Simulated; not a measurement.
Consider PbO (space group P4/nmm, No. 129; layered, stacked along the Cartesian z axis).

```
PbO
1.0
    4.03423     0.00000     0.00000
    0.00000     4.03423     0.00000
    0.00000     0.00000     4.99370
Pb O
2 2
Cartesian
  2.01712   0.00000   3.80651
  0.00000   2.01712   1.18719
  2.01712   2.01712   0.00000
  0.00000   0.00000   0.00000
```

Cartesian axes are those of the cell as printed.

Calculations: PBE-D3(BJ) (plane waves to 420 eV, PAW, no spin-orbit coupling).

Modification: uniaxial strain ε_xx = +3.00 %, all other strain components held at zero; the atoms relax in the strained cell.

Predict the stress tensor and what it implies for the stiffness.

Stress of the strained cell less that of the base (GPa, compression positive):
```
  -1.80    0.00    0.00
   0.00   -1.72    0.00
   0.00    0.00   -0.41
```

Then −Δσ_ii/ε with ε = 0.0300 gives secant stiffness values (nonlinear terms included at this strain): C11 ≈ 60 GPa, C12 ≈ 57 GPa and C13 ≈ 14 GPa.

Whether these cells are dynamically stable was not tested. The program warned that a D3 coordination switch lies within reach, so dispersion energies are less smooth here.

The program is a code for electronic structure.
